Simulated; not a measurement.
Take Cs2AgBiBr6 (space group Fm-3m, No. 225; a = 11.477 Å) as the base. Axes: x, y, z lie along the cube axes.

The values are results of PBE (PAW, no spin-orbit coupling), not measurements.

Base values:

```
Quantity            Value
---------------  --------
Volume per atom  37.79 Å³
```

Perturbation: biaxial strain +3.28 %, plane normal [110], relaxed out of plane (Cartesian); in-plane vectors clamped, the third vector and the atoms free.

Problem. Predict the new volume per atom.

Solution. The volume per atom goes up by 1.292 Å³ to 39.09 Å³.

A biaxial case was relaxed in a doubled cell and then solved in the primitive one. No phonon test of stability was made.
